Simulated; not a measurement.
The starting structures come from a database of crystals and need not be the phases stable at ambient conditions.

 Where the default PAW files enter, the runs use the earlier of the program's two default sets.

Evanescent states of KAs$_{4}$BrO$_{6}$ (P6/mmm, not sure to be the ambient phase, 12 atoms a cell, 18.0 Å³ an atom, -2 GPa at this level) along the normal of (001)

These are r2SCAN (plane waves, PAW) values and carry that method's errors.

No gap correction and no spin-orbit coupling.

Energies count from the valence-band top; κ is the least over a 12×12 mesh across the current.

```csv
E (eV),κ (1/Å),where
0.09,0.186,Γ
0.26,0.229,Γ
0.42,0.260,Γ
0.59,0.283,Γ
0.77,0.302,Γ
0.94,?,Γ
1.10,?,Γ
1.27,?,Γ
1.45,?,Γ
1.61,?,Γ
1.78,?,Γ
1.96,?,Γ
2.12,?,Γ
2.29,?,Γ
2.46,?,Γ
2.63,?,Γ
2.81,0.306,Γ
2.98,0.285,Γ
3.15,0.256,Γ
3.31,0.214,Γ
3.48,0.142,Γ
```

Task: Fill in the missing entries.

Result: 
- 0.94, κ (1/Å): 0.317
- 1.10, κ (1/Å): 0.328
- 1.27, κ (1/Å): 0.337
- 1.45, κ (1/Å): 0.343
- 1.61, κ (1/Å): 0.347
- 1.78, κ (1/Å): 0.349
- 1.96, κ (1/Å): 0.349
- 2.12, κ (1/Å): 0.346
- 2.29, κ (1/Å): 0.341
- 2.46, κ (1/Å): 0.333
- 2.63, κ (1/Å): 0.321
